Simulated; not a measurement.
## Effect of pressure −2 GPa on PtS2

Consider PtS2 in the CdI2 type structure (space group P-3m1, No. 164; a = 3.5836 Å, c = 4.6564 Å; layered, stacked along the Cartesian z axis).

One thing is altered: a negative pressure, −2 GPa.

Level of theory: PBE-D3(BJ), without spin-orbit coupling. Γ-centred 15×15×10 mesh, Fermi–Dirac width 0.05 eV.

| quantity | base | changed | shift |
|---|---|---|---|
| volume per atom | 17.26 Å³ | 18.99 Å³ | +1.73 Å³ |
| density | 8.31 g/cm³ | 7.56 g/cm³ | -0.756 g/cm³ |
| lattice parameter a | 358.4 pm | 358.2 pm | -0.14 pm |
| c/a ratio | 1.299 | 1.431 | +0.132 |
| shortest interatomic distance | 239.5 pm | 240.0 pm | +0.5 pm |
| enthalpy H = E + PV relative to the base's energy | – | -0.22 eV/atom | – |
| band gap (an upper bound: the edges are taken at mesh points, which need not be the true extrema; the changed cell) | zero | 0.63 eV | – |

With Pt present, leaving out spin-orbit coupling can change the band edges. Load acts through the strain it causes; cell and atoms are relaxed under it. Whether these cells are dynamically stable was not tested. All final runs are without spin polarisation. The base's zero gap belongs to this level of theory, which draws the layers too close together: real PtS2 has a longer c axis and is a semiconductor.
